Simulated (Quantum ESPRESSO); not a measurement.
# Convergence test for CsI (Pm-3m, 2 atoms in the cell)

```yaml
crystal:
  lattice:
    - [4.62509, 0.00000, 0.00000]
    - [0.00000, 4.62509, 0.00000]
    - [0.00000, 0.00000, 4.62509]
  atoms:
    - { symbol: Cs, position: [0.00000, 0.00000, 0.00000] }
    - { symbol: I, position: [0.50000, 0.50000, 0.50000] }
```

Computed with PBE, PSlibrary ultrasoft (PBE) pseudopotentials (plane waves; Quantum ESPRESSO 7.5).

The starting cell comes from a database of computed structures (which also holds hypothetical and non-ambient phases and stackings), without a prior relaxation at this level. Its lattice was rescaled by a random factor within 2.5 % of one. Spin-orbit coupling is off.

Held fixed: ecutwfc = 40 Ry; ecutrho = 280 Ry; occupations = smearing; smearing = fermi-dirac; degauss = 0.0036749 Ry; potentials = {Cs: Cs.pbe-spn-rrkjus_psl.1.0.0.UPF, I: I.pbe-n-rrkjus_psl.1.0.0.UPF}; K_POINTS = automatic 4 4 4 0 0 0; mixing_beta = 0.7.

ΔF is the free energy per atom less that of the last row (7.3e-14 Ry).

| conv_thr | ΔF (meV/atom) | pressure (GPa) | gap on the mesh (eV) | iterations |
|---|---|---|---|---|
| 0.0073 Ry | 14.8 | -2.47 | 3.469 | 2 |
| 0.00073 Ry | 1.56 | -0.27 | 3.721 | 3 |
| 7.3e-05 Ry | 0.01 | 0.26 | 3.757 | 5 |
| 7.3e-06 Ry | 0.01 | 0.26 | 3.757 | 5 |
| 7.3e-07 Ry | 0.01 | 0.26 | 3.757 | 5 |
| 7.3e-08 Ry | 0.00 | 0.27 | 3.764 | 7 |
| 7.3e-10 Ry | 0.00 | 0.26 | 3.763 | 8 |
| 1e-11 Ry | 0.00 | 0.26 | 3.763 | 12 |
| 7.3e-12 Ry | 0.00 | 0.26 | 3.763 | 12 |
| 7.3e-14 Ry | 0.00 | 0.26 | 3.763 | 15 |

Energy within 0.5 meV/atom of the last row: from conv_thr = 7.3e-05 Ry on; the one before it is off by 1.6 meV/atom.

Pressure within 1 GPa of the last row: from conv_thr = 0.00073 Ry on; the one before it is off by 2.7 GPa. The value it settles on is 0.3 GPa at this level of theory and with the other settings as held.

The gap is read on the k-point mesh of the run and can differ from the gap over the whole zone at this level.
